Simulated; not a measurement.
Base system: IrGe4 (space group P3_121, No. 152; a = 6.1994 Å, c = 7.7907 Å; a cell from a computed database, its experimental status unchecked). Axes: x lies along a and z along c of the hexagonal cell.

Method: PBEsol/PAW, scalar-relativistic without spin-orbit coupling.

The change: an isotropic linear strain of +1.39 %; the atoms relax in the strained cell.

Question: Predict the stress tensor and what it implies for the stiffness.

Answer: Stress of the strained cell less that of the base (GPa, compression positive):
```
   -4.5     0.0     0.0
    0.0    -4.5     0.0
    0.0     0.0    -4.8
```

Then B = −ΔP/(ΔV/V₀) with ΔV/V₀ = 0.0423 gives secant stiffness values (nonlinear terms included at this strain): B (at held cell shape, above the free-shape value) ≈ 109 GPa.

As a check, the harmonic strain energy −½ V₀ Δσ:ε is 10 meV/atom; the computed energy rise is 11 meV/atom.

Whether these cells are dynamically stable was not tested. All final runs are without spin polarisation. An odd electron count without spin: IrGe4.
